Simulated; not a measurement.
Base system: CdO in the rock salt structure (space group Fm-3m, No. 225; a = 4.768 Å).

Calculations: Kohn–Sham DFT with the PBE functional, run with PAW and 420 eV plane waves, without spin-orbit coupling.

One change was made to it. Results:

| quantity | base | after |
|---|---|---|
| band gap | zero | zero |
| shortest interatomic distance | 2.384 Å | 2.355 Å |

Q: Name the change that was made.
A) pressure 0.3 GPa
B) pressure 1.5 GPa
C) pressure 10 GPa
D) pressure 5 GPa
E) pressure −1 GPa

A: D, pressure 5 GPa. For comparison, the shortest interatomic distance in the other runs: pressure 0.3 GPa gives 2.382 Å; pressure −1 GPa gives 2.390 Å; pressure 10 GPa gives 2.331 Å; pressure 1.5 GPa gives 2.375 Å.

The mesh was chosen for an insulator and is coarse for the gapless case. Load acts through the strain it causes; cell and atoms are relaxed under it. No symmetry-breaking start was tried, so stability is untested. No other phases were tried, but real CdO keeps the rock salt structure under such loads. The final runs are not spin-polarised. The zero gap is PBE's: real CdO is a semiconductor.
